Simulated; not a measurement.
Defect: Ca vacancy in CaCl2 (Pnnm), charge state -2. Computed with PBE, PAW (plane waves to 420 eV).

72-site cell at the relaxed PBE lattice, the Γ point alone, smearing 0.01 eV, spin-restricted, no finite-size correction. Static, classical nuclei. The charge state is imposed; whether it is stable for some Fermi level was not computed. Forms of the defect that were not tried may lie lower.

Barriers: single points on a 2×2×2 k-point mesh shifted by half a step at the bands' geometries.

Relaxed starting cell (atoms counted from 1):

```yaml
crystal:
  lattice:
    - [12.86348, 0.00000, 0.00000]
    - [0.00000, 12.96449, 0.00000]
    - [0.00000, 0.00000, 12.58357]
  atoms:
    - { symbol: Ca, position: [0.24993, 0.24993, 0.49315] }
    - { symbol: Ca, position: [0.24991, 0.24992, 0.84086] }
    - { symbol: Ca, position: [0.24989, 0.75006, 0.16708] }
    - { symbol: Ca, position: [0.24983, 0.75001, 0.50026] }
    - { symbol: Ca, position: [0.24980, 0.74999, 0.83379] }
    - { symbol: Ca, position: [0.74986, 0.25003, 0.16706] }
    - { symbol: Ca, position: [0.74986, 0.25002, 0.50027] }
    - { symbol: Ca, position: [0.74984, 0.24999, 0.83379] }
    - { symbol: Ca, position: [0.74994, 0.75003, 0.16707] }
    - { symbol: Ca, position: [0.74995, 0.74998, 0.49963] }
    - { symbol: Ca, position: [0.74996, 0.74999, 0.83438] }
    - { symbol: Ca, position: [0.00209, 0.00300, 0.99983] }
    - { symbol: Ca, position: [0.00210, 0.00304, 0.33425] }
    - { symbol: Ca, position: [0.00162, 0.00250, 0.66700] }
    - { symbol: Ca, position: [0.00388, 0.49617, 0.00485] }
    - { symbol: Ca, position: [0.00392, 0.49615, 0.32927] }
    - { symbol: Ca, position: [0.99878, 0.50104, 0.66700] }
    - { symbol: Ca, position: [0.49589, 0.00376, 0.00483] }
    - { symbol: Ca, position: [0.49588, 0.00382, 0.32930] }
    - { symbol: Ca, position: [0.50108, 0.99882, 0.66700] }
    - { symbol: Ca, position: [0.49771, 0.49708, 0.99982] }
    - { symbol: Ca, position: [0.49770, 0.49705, 0.33429] }
    - { symbol: Ca, position: [0.49813, 0.49753, 0.66702] }
    - { symbol: Cl, position: [0.40158, 0.09013, 0.16704] }
    - { symbol: Cl, position: [0.39951, 0.09217, 0.50275] }
    - { symbol: Cl, position: [0.39955, 0.09220, 0.83133] }
    - { symbol: Cl, position: [0.40235, 0.59982, 0.16703] }
    - { symbol: Cl, position: [0.40377, 0.60177, 0.50266] }
    - { symbol: Cl, position: [0.40381, 0.60181, 0.83141] }
    - { symbol: Cl, position: [0.89265, 0.09093, 0.16703] }
    - { symbol: Cl, position: [0.89017, 0.08897, 0.50286] }
    - { symbol: Cl, position: [0.89020, 0.08899, 0.83120] }
    - { symbol: Cl, position: [0.89652, 0.59630, 0.16702] }
    - { symbol: Cl, position: [0.89848, 0.59491, 0.49881] }
    - { symbol: Cl, position: [0.89852, 0.59495, 0.83528] }
    - { symbol: Cl, position: [0.09812, 0.40967, 0.16704] }
    - { symbol: Cl, position: [0.10026, 0.40765, 0.50270] }
    - { symbol: Cl, position: [0.10020, 0.40758, 0.83138] }
    - { symbol: Cl, position: [0.09737, 0.90023, 0.16703] }
    - { symbol: Cl, position: [0.09593, 0.89826, 0.50264] }
    - { symbol: Cl, position: [0.09588, 0.89821, 0.83142] }
    - { symbol: Cl, position: [0.60704, 0.40913, 0.16702] }
    - { symbol: Cl, position: [0.60965, 0.41120, 0.50287] }
    - { symbol: Cl, position: [0.60959, 0.41114, 0.83120] }
    - { symbol: Cl, position: [0.60325, 0.90365, 0.16703] }
    - { symbol: Cl, position: [0.60140, 0.90503, 0.49878] }
    - { symbol: Cl, position: [0.60136, 0.90500, 0.83530] }
    - { symbol: Cl, position: [0.13972, 0.14990, 0.98544] }
    - { symbol: Cl, position: [0.13969, 0.14994, 0.34859] }
    - { symbol: Cl, position: [0.14866, 0.15514, 0.66701] }
    - { symbol: Cl, position: [0.14938, 0.65567, 0.99954] }
    - { symbol: Cl, position: [0.14939, 0.65568, 0.33454] }
    - { symbol: Cl, position: [0.15042, 0.65332, 0.66704] }
    - { symbol: Cl, position: [0.64857, 0.15646, 0.99953] }
    - { symbol: Cl, position: [0.64849, 0.15654, 0.33455] }
    - { symbol: Cl, position: [0.64562, 0.15807, 0.66702] }
    - { symbol: Cl, position: [0.64863, 0.65535, 0.99999] }
    - { symbol: Cl, position: [0.64860, 0.65537, 0.33405] }
    - { symbol: Cl, position: [0.64868, 0.65579, 0.66704] }
    - { symbol: Cl, position: [0.36029, 0.34997, 0.98535] }
    - { symbol: Cl, position: [0.36035, 0.34990, 0.34869] }
    - { symbol: Cl, position: [0.35121, 0.34477, 0.66701] }
    - { symbol: Cl, position: [0.35038, 0.84432, 0.99944] }
    - { symbol: Cl, position: [0.35040, 0.84431, 0.33462] }
    - { symbol: Cl, position: [0.34921, 0.84668, 0.66704] }
    - { symbol: Cl, position: [0.85104, 0.34366, 0.99949] }
    - { symbol: Cl, position: [0.85112, 0.34361, 0.33457] }
    - { symbol: Cl, position: [0.85401, 0.34199, 0.66704] }
    - { symbol: Cl, position: [0.85122, 0.84466, 0.00000] }
    - { symbol: Cl, position: [0.85126, 0.84461, 0.33407] }
    - { symbol: Cl, position: [0.85121, 0.84414, 0.66703] }
```
Cell charge -2.

End state 1 differs by these moves (Å; atoms that move under 0.08 Å are left out):

| atom | element | Δx | Δy | Δz |
|---|---|---|---|---|
| 1 | Ca | -0.02 | -0.02 | 0.08 |
| 9 | Ca | -0.05 | -0.05 | -0.06 |
| 11 | Ca | -0.05 | -0.05 | 0.04 |
| 15 | Ca | -0.05 | 0.05 | -0.06 |
| 16 | Ca | -0.05 | 0.05 | 0.05 |
| 18 | Ca | 0.05 | -0.05 | -0.06 |
| 19 | Ca | 0.05 | -0.05 | 0.05 |
| 21 | Ca | -3.14 | -3.16 | 2.04 |
| 22 | Ca | 0.03 | 0.03 | -0.10 |
| 23 | Ca | 0.02 | 0.03 | 0.08 |
| 27 | Cl | -0.17 | 0.00 | 0.18 |
| 28 | Cl | -0.07 | -0.10 | -0.03 |
| 29 | Cl | -0.19 | -0.03 | -0.17 |
| 30 | Cl | 0.07 | 0.04 | 0.00 |
| 31 | Cl | 0.11 | 0.06 | -0.04 |
| 32 | Cl | 0.11 | 0.07 | 0.02 |
| 40 | Cl | 0.06 | 0.09 | -0.03 |
| 41 | Cl | 0.07 | 0.09 | 0.02 |
| 42 | Cl | 0.04 | -0.12 | 0.18 |
| 43 | Cl | -0.11 | -0.08 | -0.04 |
| 44 | Cl | 0.00 | -0.15 | -0.16 |
| 48 | Cl | 0.09 | 0.04 | 0.18 |
| 49 | Cl | 0.11 | 0.06 | -0.21 |
| 51 | Cl | -0.09 | 0.04 | 0.00 |
| 52 | Cl | -0.12 | 0.07 | 0.01 |
| 53 | Cl | -0.13 | 0.10 | -0.04 |
| 54 | Cl | 0.05 | -0.09 | 0.00 |
| 55 | Cl | 0.07 | -0.11 | 0.01 |
| 56 | Cl | 0.10 | -0.13 | -0.03 |
| 60 | Cl | -0.16 | -0.13 | 0.18 |
| 61 | Cl | -0.13 | -0.10 | -0.17 |
| 64 | Cl | -0.06 | 0.09 | 0.01 |
| 65 | Cl | -0.04 | 0.06 | -0.04 |
| 66 | Cl | 0.08 | -0.04 | 0.00 |
| 67 | Cl | 0.11 | -0.06 | 0.01 |
| 68 | Cl | 0.07 | -0.04 | -0.04 |

Problem. Give the forward and backward barriers to end state 1 at the level PBE, PAW.

Solution. forward 0.98 eV, backward 0.98 eV; at the saddle point atom 21 has neighbours Cl at 2.52, Cl at 2.65, Cl at 2.83, Cl at 2.98 Å. The program found a first-order saddle point.
